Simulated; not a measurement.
This concerns the energy of the reaction as written. Reaction: 2 cell C → cell A + cell B. A negative value means that the right-hand side lies lower.

Cell A: a slab of Pb (fcc, Fm-3m) cut along (111), 9 atoms, hexagonal cell of 3.51 Å (10.6 Å²), symmetry P-3m1, 22.7 Å thick under 16 Å of vacuum, in-plane vectors held at the crystal's; planes from bottom to top: Pb × 9; all atoms within 0.5 Å of the crystal's sites, so no reconstruction; spin state with PBE: run without spin, k-point mesh 15×15×1.
```
CELL_PARAMETERS angstrom
      3.50663     0.00000     0.00000
      1.75332     3.03683     0.00000
      0.00000     0.00000    38.90524
ATOMIC_POSITIONS crystal
  Pb 0.33333 0.33333 0.20837
  Pb 0.66667 0.66667 0.27890
  Pb 0.00000 0.00000 0.35324
  Pb 0.33333 0.33333 0.42651
  Pb 0.66667 0.66667 0.50000
  Pb 0.00000 0.00000 0.57349
  Pb 0.33333 0.33333 0.64676
  Pb 0.66667 0.66667 0.72110
  Pb 0.00000 0.00000 0.79163
```

Cell B: a slab of Pb (fcc, Fm-3m) cut along (111), 7 atoms, hexagonal cell of 3.51 Å (10.6 Å²), symmetry P-3m1, 16.9 Å thick under 16 Å of vacuum, in-plane vectors held at the crystal's; planes from bottom to top: Pb × 7; all atoms within 0.5 Å of the crystal's sites, so no reconstruction; spin state with PBE: run without spin, k-point mesh 15×15×1.
```yaml
crystal:
  lattice:
    - [3.50663, 0.00000, 0.00000]
    - [1.75332, 3.03683, 0.00000]
    - [0.00000, 0.00000, 33.17893]
  atoms:
    - { symbol: Pb, position: [0.00000, 0.00000, 0.24491] }
    - { symbol: Pb, position: [0.33333, 0.33333, 0.32717] }
    - { symbol: Pb, position: [0.66667, 0.66667, 0.41429] }
    - { symbol: Pb, position: [0.00000, 0.00000, 0.50000] }
    - { symbol: Pb, position: [0.33333, 0.33333, 0.58571] }
    - { symbol: Pb, position: [0.66667, 0.66667, 0.67283] }
    - { symbol: Pb, position: [0.00000, 0.00000, 0.75509] }
```

Cell C: a slab of Pb (fcc, Fm-3m) cut along (111), 8 atoms, hexagonal cell of 3.51 Å (10.6 Å²), symmetry P-3m1, 20.0 Å thick under 16 Å of vacuum, in-plane vectors held at the crystal's; planes from bottom to top: Pb × 8; all atoms within 0.5 Å of the crystal's sites, so no reconstruction; spin state with PBE: run without spin, k-point mesh 15×15×1.
```yaml
crystal:
  lattice:
    - [3.50663, 0.00000, 0.00000]
    - [1.75332, 3.03683, 0.00000]
    - [0.00000, 0.00000, 36.04208]
  atoms:
    - { symbol: Pb, position: [0.66667, 0.66667, 0.22288] }
    - { symbol: Pb, position: [0.00000, 0.00000, 0.29955] }
    - { symbol: Pb, position: [0.33333, 0.33333, 0.38025] }
    - { symbol: Pb, position: [0.66667, 0.66667, 0.46014] }
    - { symbol: Pb, position: [0.00000, 0.00000, 0.53986] }
    - { symbol: Pb, position: [0.33333, 0.33333, 0.61975] }
    - { symbol: Pb, position: [0.66667, 0.66667, 0.70045] }
    - { symbol: Pb, position: [0.00000, 0.00000, 0.77712] }
```

All numbers come from an electronic-structure code, plane waves with PAW, the program's default PAW set, cutoff 420 eV, 500 eV for r2SCAN. The structures are at rest with PBE+D3(BJ), within the held lattices; other levels are single points on them. Neutral cells; Fermi-Dirac smearing of at most 0.10 eV in the solids, energies taken to zero width. The lattices are those relaxed with PBE+D3(BJ), so at other levels the solids can be strained, which adds to the spread. A dispersion term (D3(BJ), or D4 for r2SCAN) was computed beside these levels and is taken off wherever the name lacks it. Static lattices, no vibrational contributions. The structures are the rest points that the relaxations reached, not proven lowest. The runs are scalar-relativistic, without spin-orbit coupling. No correction for cell size.

Question: Give the value at the level r2SCAN+D4.

Answer: 0.00 eV, for 2 cell C → cell A + cell B.

Question: How does the value move with the functional?

Answer: 
```
Method      value (eV)  less r2SCAN+D4
----------  ----------  --------------
PBE               0.06            0.06
PBE+D3(BJ)        0.02            0.02
r2SCAN            0.01            0.01
```

The levels span 0.06 eV, from r2SCAN+D4 (0.00) to PBE (0.06).
